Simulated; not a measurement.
Hop of a Zr vacancy in ZrC (Fm-3m), neutral cell

System: Zr vacancy in ZrC (Fm-3m) (neutral cell). Method: PBE, PAW (plane waves to 420 eV).

Cell of 64 host sites held at the relaxed PBE lattice; a 2×2×2 k-point mesh shifted by half a step; Fermi-Dirac width 0.10 eV, spin-restricted; finite-size errors left in. No zero-point or tunnelling terms. The lowest site run is not the plain Zr vacancy, from which the hop below starts, but a C antisite (C on the Zr site) beside a C vacancy. Forms of the defect that were not tried may lie lower.

Barriers: single points on a 3×3×3 k-point mesh shifted by half a step at the bands' geometries.

```csv
Route,Start site over the lowest site run (eV),Hop (Å),Forward barrier (eV),Backward barrier (eV),Neighbours at the start,Neighbours at the saddle,Saddle order,"Forward, on the band's own sampling (eV)"
a nearby Zr atom hops onto the vacant site,0.58,3.28,5.31,5.31,"4 C at 2.34, 2 C at 2.37 Å","2 C at 2.05, 2 C at 2.61 Å","not checked, on a symmetry element",5.31
```

Paths come from CI-NEB runs.  A band can be held on a symmetry element, so unchecked saddle points there may be too high. A further band (C moves across to the other sublattice, leaving an antisite beside a new vacancy, 3.26 Å) gave 2.36 eV forward on its own sampling, 3.03 eV above the lowest site run, but an end relaxed into another defect, so it is not taken as a result.

The whole set of runs took roughly 6 core-hours.
